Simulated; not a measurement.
Input and output of a self-consistent single point for AlCo₃ (P6_3/mmc, 8 atoms in the cell) (unnamed code).

Method: LDA (PW92), PAW files made with PBE (plane waves; the unnamed code).

```yaml
crystal:
  lattice:
    - [5.18853, 0.00000, 0.00000]
    - [-2.59427, 4.49340, 0.00000]
    - [0.00000, 0.00000, 4.17758]
  atoms:
    - { symbol: Al, position: [0.66667, 0.33333, 0.25000] }
    - { symbol: Al, position: [0.33333, 0.66667, 0.75000] }
    - { symbol: Co, position: [0.16488, 0.32976, 0.25000], spin: 3.0 }
    - { symbol: Co, position: [0.83512, 0.67024, 0.75000], spin: 3.0 }
    - { symbol: Co, position: [0.83512, 0.16488, 0.75000], spin: 3.0 }
    - { symbol: Co, position: [0.16488, 0.83512, 0.25000], spin: 3.0 }
    - { symbol: Co, position: [0.67024, 0.83512, 0.25000], spin: 3.0 }
    - { symbol: Co, position: [0.32976, 0.16488, 0.75000], spin: 3.0 }
```
(The spins are starting values, not results.)

Reference input (self-consistent single point, DFT, LDA (PW92), plane waves, PAW files made with PBE): basis.ecutwfc = 420 eV; kpoints.mp_grid.grid = 5 5 5; hamiltonian.xc = lda; hamiltonian.pseudopotentials = {kind: paw} (the program's default PAW files); magnetization.spin_polarized = true; scf.occupations.method = gaussian; scf.occupations.width = 0.05 eV. This run's input differs from it in these lines:

Unnamed-code input:
```diff
@@ -17,3 +17,3 @@
 kpoints:
-  mp_grid: { grid: [5, 5, 5] }
+  mp_grid: { grid: [4, 4, 5] }
 hamiltonian:
```

The program printed (abridged):

```
SCF iter   1: F=—  HF=-31402.304002 eV  |F-HF|=—  |Δ(HF+E_count)|=         —  Δρ=1.69e-1 (↑1.69e-1 ↓9.50e-2)  dr2=4.82e0  dr2_m=1.52e1  M=9.511 μB ∫|m|=10.117 μB  β_m=0.30  ethr=3.10e-3  ⟨swp⟩=5.5  Hψ=6510  notcnv=0  defer=4
Mixer restart at iter 1: flushing history
all-band conjugate gradients solve this SCF's bands
preconditioner: auto → Kerker (q_TF=auto, 2.776 Å⁻¹)
   [... lines left out ...]
SCF iter  12: F=—  HF=-31403.145591 eV  |F-HF|=—  |Δ(HF+E_count)|=   2.18e-7  Δρ=4.43e-6 (↑1.76e-6 ↓4.43e-6)  dr2=2.10e-8  dr2_m=3.27e-9  M=7.135 μB ∫|m|=7.907 μB  β_m=0.97  ethr=4.89e-10  ⟨swp⟩=2.3  Hψ=2302  notcnv=0  defer=230
SCF iter  13: F=-31403.145591 eV  HF=-31403.145591 eV  |F-HF|=7.95e-9  |Δ(HF+E_count)|=   5.31e-9  Δρ=2.65e-6 (↑1.24e-6 ↓2.65e-6)  dr2=1.04e-8  dr2_m=5.64e-10  M=7.135 μB ∫|m|=7.907 μB  ethr=1.94e-11  ⟨swp⟩=8.1  Hψ=8329  notcnv=0
SCF 1 converged in 13 iterations: F = -31403.145591 eV  dr2 = 1.04e-8
Magnetization: 7.1354 μB (57.5677 up, 50.4323 down)
Absolute magnetization: 7.9087 μB (∫|ρ↑−ρ↓|, with the PAW one-centre terms)
Spin contamination: 0.1061 ħ² per cell (⟨S²⟩ above its minimum at these occupations)
Per-site moments (μB) at R_I (Å): [(-0.06301083421458518, 1.0641221151694509), (-0.06301083421458482, 1.0641221151694509), (1.2493407287367435, 1.0564030049761934), (1.2493407287367435, 1.0564030049761932), (1.2493407287367457, 1.0564030049761934), [...]
Free energy (F): -31403.145591 eV
Internal energy: -31403.138029 eV  (E = F + TS)
E sigma→0 (E₀):  -31403.141810 eV
Entropy (-TS):   -0.007562 eV (-0.945 meV/atom)
Fermi energy:    14.514203 eV
--- Forces (eV/Å), atoms counted from 1 ---
  atom   1  Al    -0.00000000     0.00000000     0.00000000
   [... lines left out ...]
  atom   8  Co    -0.07099695    -0.04099012    -0.00000000
--- Stress (GPa, compression-positive) ---
      -23.980838      -0.000000      -0.000000
       -0.000000     -23.980838       0.000000
       -0.000000       0.000000     -24.773094
  P = ⅓ Tr σ = -24.2449 GPa (-242.449 kbar)
  The stress holds the Pulay correction. Without it, at fixed plane waves, as pw.x and ABINIT print it: P = -24.3137 GPa
```

The run converged in 13 iterations. Against the reference run the free energy rises by 1.1 meV/atom, the pressure goes from -23.88 to -24.24 GPa, the largest force goes from 0.072 to 0.082 eV/Å and the size of the net moment goes from 0.93 to 0.89 μB/atom.

The starting cell comes from a database of computed structures (which also holds hypothetical and non-ambient phases and stackings), without a prior relaxation at this level. Its lattice was rescaled by a random factor within 2.5 % of one. The magnetic order is the one reached from the typed start; others were not searched systematically. With a pressure of about -24 GPa the cell is away from its equilibrium volume at this level. The unnamed code's pressure includes its estimate of the finite-basis (Pulay) stress.
